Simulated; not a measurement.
The reference is VN in the rock salt structure (space group Fm-3m, No. 225; a = 4.1163 Å; ferromagnetic; relaxed with 0.1 eV smearing). Axes: x, y, z lie along the cube axes.

Level of theory: r2SCAN, without spin-orbit coupling.

A first run, uniaxial strain ε_xx = +1.66 %, gives secant values C11 ≈ 370 GPa and C12 ≈ 46 GPa from its stress. A second run applies isotropic strain +2.08 %.

Task: What does linear elasticity predict for the bulk modulus −ΔP/(ΔV/V₀) in the second run, and what does the run give?

Result: Linear elasticity: (C11 + 2 C12)/3 = 150 GPa. The run gives 170 GPa; any difference comes from nonlinear terms at these strains and numerical noise.

Other magnetic orders, which the real material may have, were not ruled out. Whether these cells are dynamically stable was not tested.
